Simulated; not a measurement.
SiO2 under load (space group P4_2/mnm), PBEsol, rigid bands. Condition of this run: biaxial strain xx = yy = +1.5 %, z clamped. Band gap 4.97 eV, N_c = 7.02e18 cm⁻³ and N_v = 3.81e19 cm⁻³ at 300 K, conductivity masses along z (a = (4.26, 0.00, 0.00) Å; b = (0.00, 4.26, 0.00) Å; c = (0.00, 0.00, 2.68) Å) of 0.375 mₑ (electrons) and 2.13 mₑ (holes). Take k_BT = 0.02585 eV.

Q: What thermal injection velocity √(2k_BT/πm) limits a ballistic channel along the direction named?

A: 8.79e6 cm/s for electrons and 3.69e6 cm/s for holes, a ratio of √(m_h/m_e) = 2.38, for dilute carriers.

Q: Find the intrinsic carrier density and the intrinsic Fermi level.

A: n_i = √(N_c N_v) exp(−E_g/2k_BT) = 1.64e19 × exp(−96.12) = 2.9e-23 cm⁻³. The level lies (k_BT/2) ln(N_v/N_c) = 22 meV from mid-gap (positive towards the conduction band). Each 0.1 eV added to the gap lowers n_i by a factor of 6.9.

Q: A film of it is 8 nm thick, with its normal along the direction named. Estimate the confinement energies in an infinite well.

A: ħ²π²/(2m t²) = 0.376 eV·nm²/(m/mₑ × t²) gives 15.7 meV for electrons and 2.76 meV for holes, so the gap would widen to about 4.99 eV. Finite barriers and nonparabolic bands lower this, and with several valleys or bands the heaviest mass along the normal sets the lowest level, not this average.

Rigid bands with the computed gap; masses take one relaxation time for all states. Spin-orbit coupling is left out; where it splits the top of the valence band, N_v and the p-type Seebeck coefficient come out somewhat high without it.
